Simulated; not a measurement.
## Rb2NaScI6: element substitutions

The reference is Rb2NaScI6 (space group Fm-3m, No. 225; a = 11.796 Å; a cell from a computed database, its experimental status unchecked).

Each row replaces one element on all its sites; cell and atoms are relaxed, and all cells keep Fm-3m symmetry.

Calculations: PBEsol (PAW, no spin-orbit coupling), earlier PAW set.

| change | band gap | density |
|---|---|---|
| base | 2.19 eV | 4.05 g/cm³ |
| Rb → H | zero | 3.45 g/cm³ |
| Na → Li | 2.04 eV | 4.30 g/cm³ |
| Rb → Cs | 2.22 eV | 4.38 g/cm³ |

In NaScH2I6, symmetry holds H on the Rb site, 4.14 Å from the nearest I, so the zero gap is that of a cell with unbonded H atoms. Their moments (0.95 μB each) are parallel in this run; other magnetic orders were not ruled out. With I present, leaving out spin-orbit coupling can change the band edges. Whether these cells are dynamically stable was not tested. As relaxed here, NaScH2I6 and Rb2LiScI6 are hypothetical phases, not in the database extracts checked. For Cs2NaScI6 in this form, whether it has been made was not checked. Spin-polarised in the final run: NaScH2I6; the other runs are not.
